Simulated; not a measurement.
# Carrier properties of BeSe (P6_3/mmc)

Here is the system:

```
CELL_PARAMETERS angstrom
      3.48249     0.00000     0.00000
     -1.74124     3.01592     0.00000
      0.00000     0.00000     5.49861
ATOMIC_POSITIONS crystal
  Be 0.00000 0.00000 0.00000
  Be 0.00000 0.00000 0.50000
  Se 0.66667 0.33333 0.75000
  Se 0.33333 0.66667 0.25000
```

The numbers are results of PBEsol with spin-orbit coupling, rigid bands (plane waves, PAW), not measurements. Condition of this run: spin-orbit coupling switched on. Cell: cell and atoms relaxed with PBEsol.

| Property | Result |
|---|---|
| band gap | 0.41 eV |
| electron conductivity mass (300 K, dilute) | 0.49 (x), 0.49 (y), 0.31 (z) mₑ |
| hole conductivity mass (300 K, dilute) | 2.7 (x), 2.7 (y), 0.165 (z) mₑ |
| effective density of states N_c (300 K) | 1.4e19 cm⁻³ |
| effective density of states N_v (300 K) | 3.3e19 cm⁻³ |
| density-of-states mass, electrons | 0.67 mₑ |
| density-of-states mass, holes | 1.20 mₑ |
| Seebeck coefficient, n-type 1e19 cm⁻³, 300 K | -247 μV/K |
| best n-type power factor at 300 K for τ = 10 fs (best axis; densities from 1e16 to 1e21 cm⁻³ tried, whether or not they can be reached) | 7.2 μW/(cm·K²) at 3e19 cm⁻³ |
| Seebeck coefficient, p-type 1e19 cm⁻³, 300 K | 318 μV/K |
| best p-type power factor at 300 K for τ = 10 fs (best axis; densities from 1e16 to 1e21 cm⁻³ tried, whether or not they can be reached) | 21 μW/(cm·K²) at 3e19 cm⁻³ |

Rigid bands; masses and Seebeck coefficients take one relaxation time τ for all states and one kind of carrier; polarons and phonon drag are left out.

BeSe (P6_3/mmc) is not the form stable at room temperature and pressure; it is a metastable, high-pressure, high- or low-temperature or hypothetical form.
